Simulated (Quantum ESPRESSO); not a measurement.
## A self-consistent single point of Al6Ru (Cmcm, 14 atoms in the cell) with Quantum ESPRESSO

Computed with PBEsol, GBRV 1.5 ultrasoft (PBESOL) pseudopotentials (plane waves; Quantum ESPRESSO).

Input as run:

```fortran
&control
  calculation = 'scf',
  prefix = 'al6ru',
  outdir = './tmp/',
  pseudo_dir = './',
  tprnfor = .true.,
  tstress = .true.,
/
&system
  ibrav = 9,
  celldm(1) = 14.09648762,
  celldm(2) = 0.8740833885,
  celldm(3) = 1.1948457948,
  nat = 14,
  ntyp = 2,
  ecutwfc = 40,
  ecutrho = 320,
  occupations = 'smearing',
  smearing = 'fermi-dirac',
  degauss = 0.0073499,
/
&electrons
  conv_thr = 1.0e-11,
/
ATOMIC_SPECIES
Al    26.9815  al_pbesol_v1.uspp.F.UPF
Ru   101.0700  ru_pbesol_v1.2.uspp.F.UPF
ATOMIC_POSITIONS crystal
Al   -0.31901000    0.31901000    0.00000000
Al   -0.68099000    0.68099000    0.00000000
Al   -0.68099000    0.68099000   -0.50000000
Al   -0.31901000    0.31901000   -0.50000000
Al   -0.85720000    0.14280000   -0.09841000
Al   -0.14280000    0.85720000   -0.90159000
Al   -0.14280000    0.85720000   -0.59841000
Al   -0.85720000    0.14280000   -0.40159000
Al   -0.02105000    0.61723000   -0.25000000
Al   -0.97895000    0.38277000   -0.75000000
Al   -0.61723000    0.02105000   -0.75000000
Al   -0.38277000    0.97895000   -0.25000000
Ru   -0.53503000    0.46497000   -0.25000000
Ru   -0.46497000    0.53503000   -0.75000000
K_POINTS automatic
7 7 4  0 0 0
```

The program printed (abridged):

```
     G-vector sticks info
     --------------------
     sticks:   dense  smooth     PW     G-vecs:    dense   smooth      PW
     Sum        2211    1101    323               141369    49959    7771

     bravais-lattice index     =            9
     lattice parameter (alat)  =      14.0965  a.u.
     unit-cell volume          =    1462.7411 (a.u.)^3
     number of atoms/cell      =           14
     number of atomic types    =            2
     number of electrons       =        68.00
     number of Kohn-Sham states=           41
     kinetic-energy cutoff     =      40.0000  Ry
     charge density cutoff     =     320.0000  Ry
     scf convergence threshold =      1.0E-11
     mixing beta               =       0.7000
     number of iterations used =            8  plain     mixing
     Exchange-correlation= SLA  PW   PSX  PSC
                           (   1   4  10   8   0   0   0)

     crystal axes: (cart. coord. in units of alat)
               a(1) = (   0.500000   0.437042   0.000000 )
               a(2) = (  -0.500000   0.437042   0.000000 )
               a(3) = (   0.000000   0.000000   1.194846 )

     reciprocal axes: (cart. coord. in units 2 pi/alat)
               b(1) = (  1.000000  1.144056 -0.000000 )
               b(2) = ( -1.000000  1.144056  0.000000 )
               b(3) = (  0.000000 -0.000000  0.836928 )

     ./al_pbesol_v1.uspp.F.UPF
     Pseudo is Ultrasoft + core correction, Zval =  3.0
     Using radial grid of  893 points,  3 beta functions with:
     Q(r) pseudized with  8 coefficients,  rinner =    0.900   0.900   0.900
                                                       0.900   0.900

     ./ru_pbesol_v1.2.uspp.F.UPF
     Pseudo is Ultrasoft + core correction, Zval = 16.0
     Using radial grid of  967 points,  6 beta functions with:
     Q(r) pseudized with  8 coefficients,  rinner =    1.300   1.300   1.300
                                                       1.300   1.300

     atomic species   valence    mass     pseudopotential
     Al                3.00    26.98150     Al( 1.00)
     Ru               16.00   101.07000     Ru( 1.00)

      8 Sym. Ops., with inversion, found ( 4 have fractional translation)

   Cartesian axes

     site n.     atom                  positions (alat units)
         1        Al     tau(   1) = (  -0.3190100   0.0000000   0.0000000  )
         2        Al     tau(   2) = (  -0.6809900   0.0000000   0.0000000  )
         3        Al     tau(   3) = (  -0.6809900   0.0000000  -0.5974229  )
         4        Al     tau(   4) = (  -0.3190100   0.0000000  -0.5974229  )
         5        Al     tau(   5) = (  -0.5000000  -0.3122226  -0.1175848  )
         6        Al     tau(   6) = (  -0.5000000   0.3122226  -1.0772610  )
         7        Al     tau(   7) = (  -0.5000000   0.3122226  -0.7150077  )
         8        Al     tau(   8) = (  -0.5000000  -0.3122226  -0.4798381  )
         9        Al     tau(   9) = (  -0.3191400   0.2605555  -0.2987114  )
        10        Al     tau(  10) = (  -0.6808600  -0.2605555  -0.8961343  )
        11        Al     tau(  11) = (  -0.3191400  -0.2605555  -0.8961343  )
        12        Al     tau(  12) = (  -0.6808600   0.2605555  -0.2987114  )
        13        Ru     tau(  13) = (  -0.5000000  -0.0306191  -0.2987114  )
        14        Ru     tau(  14) = (  -0.5000000   0.0306191  -0.8961343  )

     number of k points=    48  Fermi-Dirac smearing, width (Ry)=  0.0073
                       cart. coord. in units 2pi/alat
        k(    1) = (   0.0000000   0.0000000   0.0000000), wk =   0.0102041
        k(    2) = (   0.0000000   0.0000000   0.2092320), wk =   0.0204082
        k(    3) = (   0.0000000   0.0000000  -0.4184640), wk =   0.0102041
   [... 45 lines left out ...]

     Dense  grid:   141369 G-vectors     FFT dimensions: (  54,  54,  96)

     Smooth grid:    49959 G-vectors     FFT dimensions: (  40,  40,  72)

     Initial potential from superposition of free atoms

     starting charge      65.9717, renormalised to      68.0000

     negative rho (up, down):  1.465E-01 0.000E+00

     Self-consistent Calculation

     iteration #  1     ecut=    40.00 Ry     beta= 0.70
     Davidson diagonalization with overlap
     ethr =  1.00E-02,  avg # of iterations =  2.7

     negative rho (up, down):  1.468E-01 0.000E+00

     total energy              =    -468.35993768 Ry
     estimated scf accuracy    <       1.08239404 Ry

     iteration #  2     ecut=    40.00 Ry     beta= 0.70
     Davidson diagonalization with overlap
     ethr =  1.59E-03,  avg # of iterations =  3.0

     negative rho (up, down):  1.461E-01 0.000E+00

     total energy              =    -467.95307521 Ry
     estimated scf accuracy    <       4.57257283 Ry

     iteration #  3     ecut=    40.00 Ry     beta= 0.70
     Davidson diagonalization with overlap
     ethr =  1.59E-03,  avg # of iterations =  3.3

     negative rho (up, down):  1.469E-01 0.000E+00

     total energy              =    -468.71543989 Ry
     estimated scf accuracy    <       0.52569124 Ry

   [... 9 blocks of this kind left out ...]

     iteration # 13     ecut=    40.00 Ry     beta= 0.70
     Davidson diagonalization with overlap
     ethr =  2.02E-12,  avg # of iterations =  2.0

     negative rho (up, down):  1.478E-01 0.000E+00

     total energy              =    -468.79157183 Ry
     estimated scf accuracy    <          7.1E-11 Ry

     iteration # 14     ecut=    40.00 Ry     beta= 0.70
     Davidson diagonalization with overlap
     ethr =  1.04E-13,  avg # of iterations =  2.2

     negative rho (up, down):  1.478E-01 0.000E+00

     End of self-consistent calculation

          k = 0.0000 0.0000 0.0000 (  6271 PWs)   bands (ev):

   -62.3055 -62.3055 -32.4042 -32.4041 -32.3941 -32.3940 -32.3729 -32.3709
    -0.9356   0.8672   1.0119   4.2230   4.2825   4.8977   5.3380   5.4017
     5.5145   5.5429   5.9764   6.3595   6.4622   6.5605   6.6204   6.6655
     7.0030   7.1523   7.2222   7.4439   7.5353   8.2055   8.2856   8.8701
     9.2012   9.3901  10.1601  11.0703  11.2444  11.5115  11.6718  11.6965
    12.0383

          k = 0.0000 0.0000 0.2092 (  6246 PWs)   bands (ev):

   -62.3055 -62.3055 -32.4042 -32.4041 -32.3941 -32.3940 -32.3727 -32.3712
    -0.8156   0.1294   1.9466   4.0904   4.3085   4.8222   5.0695   5.2437
     5.3771   5.4538   5.7426   5.8999   6.6260   6.6473   6.7887   6.8742
     7.0748   7.1936   7.3099   7.6169   7.7651   8.5208   8.5876   8.8965
     9.2668   9.4550  10.2979  11.1699  11.2384  11.2434  11.5273  11.5364
    11.5776

   [... 46 blocks of this kind left out ...]

     the Fermi energy is    10.2515 ev

!    total energy              =    -468.79157183 Ry
     estimated scf accuracy    <          6.9E-12 Ry
     smearing contrib. (-TS)   =      -0.00935397 Ry
     internal energy E=F+TS    =    -468.78221786 Ry

     The total energy is F=E-TS. E is the sum of the following terms:
     one-electron contribution =    -247.49635378 Ry
     hartree contribution      =     152.90287055 Ry
     xc contribution           =    -103.17601812 Ry
     ewald contribution        =    -271.01271651 Ry

     convergence has been achieved in  14 iterations

     negative rho (up, down):  1.478E-01 0.000E+00

     Forces acting on atoms (cartesian axes, Ry/au):

     atom    1 type  1   force =    -0.00180362    0.00000000    0.00000000
     atom    2 type  1   force =     0.00180362    0.00000000    0.00000000
     atom    3 type  1   force =     0.00180362    0.00000000    0.00000000
     atom    4 type  1   force =    -0.00180362    0.00000000    0.00000000
     atom    5 type  1   force =     0.00000000    0.00019072   -0.00011804
     atom    6 type  1   force =     0.00000000   -0.00019072    0.00011804
     atom    7 type  1   force =    -0.00000000   -0.00019072   -0.00011804
     atom    8 type  1   force =     0.00000000    0.00019072    0.00011804
     atom    9 type  1   force =    -0.00173127    0.00043887    0.00000000
     atom   10 type  1   force =     0.00173127   -0.00043887    0.00000000
     atom   11 type  1   force =    -0.00173127   -0.00043887    0.00000000
     atom   12 type  1   force =     0.00173127    0.00043887    0.00000000
     atom   13 type  2   force =    -0.00000000   -0.00182692   -0.00000000
     atom   14 type  2   force =     0.00000000    0.00182692    0.00000000

     Total force =     0.005714     Total SCF correction =     0.000001

     negative rho (up, down):  1.478E-01 0.000E+00
          total   stress  (Ry/bohr**3)                   (kbar)     P=        3.73
   0.00000576  -0.00000000   0.00000000            0.85       -0.00        0.00
   0.00000000   0.00004043   0.00000000            0.00        5.95        0.00
   0.00000000   0.00000000   0.00002992            0.00        0.00        4.40

   JOB DONE.
```

The run converged in 14 iterations.

The starting cell comes from a database of computed structures (which also holds hypothetical and non-ambient phases and stackings), without a prior relaxation at this level. Spin polarisation is off.

Cost on one core of a shared machine: roughly 9 min.
